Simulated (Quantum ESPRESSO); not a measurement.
## One base run on Nb6AlSb (Pm-3, 8 atoms in the cell) and variants with one or two settings moved

Space group Pm-3 (No. 200); a = 5.264 Å, b = 5.264 Å, c = 5.264 Å, α = 90.00°, β = 90.00°, γ = 90.00°

```csv
atom,site,symmetry,x,y,z
Al,1b,m-3.,0.5000,0.5000,0.5000
Nb,6f,mm2..,0.0000,0.5000,0.2497
Sb,1a,m-3.,0.0000,0.0000,0.0000
```

Base run A: PBEsol, PseudoDojo standard norm-conserving (PBESOL) pseudopotentials in Quantum ESPRESSO 7.5, self-consistent single point.

Its settings: ecutwfc = 85 Ry; occupations = smearing; smearing = cold; degauss = 0.0099958 Ry; potentials = {Al: Al.upf, Nb: Nb.upf, Sb: Sb.upf}; K_POINTS = automatic 4 4 4 0 0 0; conv_thr = 1e-10 Ry.

The starting cell comes from a database of computed structures (which also holds hypothetical and non-ambient phases and stackings), without a prior relaxation at this level. Spin polarisation is off. In the base run, with a pressure of about -7 GPa the cell is away from its equilibrium volume at this level.

ΔF is the free energy per atom less that of run A. A dash stands where there is no value to compare (another energy zero or no entropy term, no result, no spin, no clean gap, or a mesh too coarse for one). Absolute energies have different zeros for different potentials, functionals, Hubbard and dispersion terms and are not compared across them.

Run A gave: pressure (GPa) -6.73; largest force (eV/Å) 0.024; k-points 11.

Runs:
- B: degauss: 0.0099958 Ry → 0.02205 Ry; K_POINTS: automatic 4 4 4 0 0 0 → automatic 2 2 2 0 0 0
- C: lattice scaled by 0.97; ecutwfc: 85 Ry → 51 Ry
- D: smearing: cold → fd; degauss: 0.0099958 Ry → 0.0147 Ry
- E: degauss: 0.0099958 Ry → 0.02205 Ry
- F: conv_thr: 1e-10 Ry → 7.3e-07 Ry
- G: nbnd: default → 64
- H: vdw_corr: default → grimme-d3; dftd3_version: default → 4; dftd3_threebody: default → true [PBEsol-D3(BJ) with three-body term]
- I: mixing_beta: default → 0.5; mixing_mode: default → plain
- J: use_all_frac: default → true
- K: conv_thr: 1e-10 Ry → 1e-11 Ry

**Question.** What does run D change against A?

**Answer.** The free energy falls by 68.5 meV/atom, the pressure goes from -6.73 to -6.01 GPa and the largest force goes from 0.024 to 0.288 eV/Å.

**Question.** What does run C change against A?

**Answer.** The free energy rises by 799 meV/atom, the pressure goes from -6.73 to -34.38 GPa and the largest force goes from 0.024 to 0.182 eV/Å. Compression by itself raises the pressure. The fall is an artefact of the 51 Ry cutoff, which is too low for these potentials (Pulay stress), and the energy change also holds this basis-set error.

```json
[
 {"run": "A", "ΔF (meV/atom)": "0.00", "pressure (GPa)": "-6.73", "largest force (eV/Å)": "0.024", "k-points": "11"},
 {"run": "B", "ΔF (meV/atom)": "116.1", "pressure (GPa)": "-4.63", "largest force (eV/Å)": "0.177", "k-points": "4"},
 {"run": "C", "ΔF (meV/atom)": "799.0", "pressure (GPa)": "-34.38", "largest force (eV/Å)": "0.182", "k-points": "11"},
 {"run": "D", "ΔF (meV/atom)": "-68.5", "pressure (GPa)": "-6.01", "largest force (eV/Å)": "0.288", "k-points": "11"},
 {"run": "E", "ΔF (meV/atom)": "3.0", "pressure (GPa)": "-6.74", "largest force (eV/Å)": "0.156", "k-points": "11"},
 {"run": "F", "ΔF (meV/atom)": "0.00", "pressure (GPa)": "-6.70", "largest force (eV/Å)": "0.019", "k-points": "11"},
 {"run": "G", "ΔF (meV/atom)": "0.00", "pressure (GPa)": "-6.73", "largest force (eV/Å)": "0.024", "k-points": "11"},
 {"run": "H", "ΔF (meV/atom)": "–", "pressure (GPa)": "-11.69", "largest force (eV/Å)": "0.024", "k-points": "11"},
 {"run": "I", "ΔF (meV/atom)": "0.00", "pressure (GPa)": "-6.73", "largest force (eV/Å)": "0.024", "k-points": "11"},
 {"run": "J", "ΔF (meV/atom)": "0.00", "pressure (GPa)": "-6.73", "largest force (eV/Å)": "0.024", "k-points": "11"},
 {"run": "K", "ΔF (meV/atom)": "0.00", "pressure (GPa)": "-6.73", "largest force (eV/Å)": "0.024", "k-points": "11"}
]
```
